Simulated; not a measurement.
Levels about the gap of amorphous alumina (Al72O108) (180 atoms in a cell of 2113 Å³, 2.88 g/cm³; zone centre alone, so wide bands show as single levels with stretches between that a denser mesh fills), at the geometry that PBE relaxed, where it gives 0.2 GPa on a denser mesh. The participation number counts the atoms over which a state spreads; weights are charges in smoothed Voronoi cells. The levels come from a single point, so bond lengths are those of that geometry. Method of the levels: PBE, scalar-relativistic without spin-orbit coupling. Sampling: the zone centre alone; Fermi-Dirac width 0.02 eV; no spin polarisation. At PBE the levels at the filled edge of the gap are localised (band-tail or defect states), and the nearest spread-out levels lie 4.0 eV apart at the zone centre.

Preparation: random packing, a CHGNet melt and quench, and a DFT relaxation. O atoms were pushed apart under 1.9 Å during the dynamics, to hinder bonds among them. The hot cell started wider than the set density and was brought back towards it in steps. It is the lowest in DFT energy of 4 quenches. It is a model cell: composition and starting density were chosen by hand, and all elements were melted together. No dispersion term was used. Its density started from a set value of 2.88 and ended at 2.88 g/cm³. The quench (nominally 280 K/ps over its main leg) was far faster than any real one, so the model tends to hold more defects than a real film. A cell of this size samples the disorder only roughly. The volume was held where the preparation left it and the shape relaxed, at a PBE pressure of 0.2 GPa.

| E - E(highest filled), eV | filling | participation number | largest on | weight O | weight Al |
|---|---|---|---|---|---|
| -0.37 | filled | 13.9 | O, 2 neighbours | 0.95 | 0.05 |
| -0.31 | filled | 6.3 | O, 2 neighbours | 0.95 | 0.05 |
| -0.28 | filled | 7.8 | O, 2 neighbours | 0.94 | 0.06 |
| -0.21 | filled | 6.6 | O, 2 neighbours | 0.95 | 0.05 |
| -0.15 | filled | 4.2 | O, 2 neighbours | 0.95 | 0.05 |
| -0.07 | filled | 7.1 | O, 2 neighbours | 0.95 | 0.05 |
| 0.00 | filled | 6.9 | O, 3 neighbours | 0.95 | 0.05 |
| 3.28 | empty | 142.8 | O, 3 neighbours | 0.59 | 0.41 |
| 4.55 | empty | 66.2 | Al, 4 neighbours | 0.60 | 0.40 |
| 4.68 | empty | 65.3 | Al, 5 neighbours | 0.61 | 0.39 |
| 4.81 | empty | 74.6 | Al, 4 neighbours | 0.62 | 0.38 |
| 4.95 | empty | 91.2 | Al, 4 neighbours | 0.62 | 0.38 |
| 5.01 | empty | 73.8 | Al, 5 neighbours | 0.64 | 0.36 |
| 5.08 | empty | 104.5 | Al, 5 neighbours | 0.63 | 0.37 |

Most localised among these is the filled level at -0.15 eV, on a O atom, which has 2 neighbours (Al 1.71 Å, Al 1.72 Å).
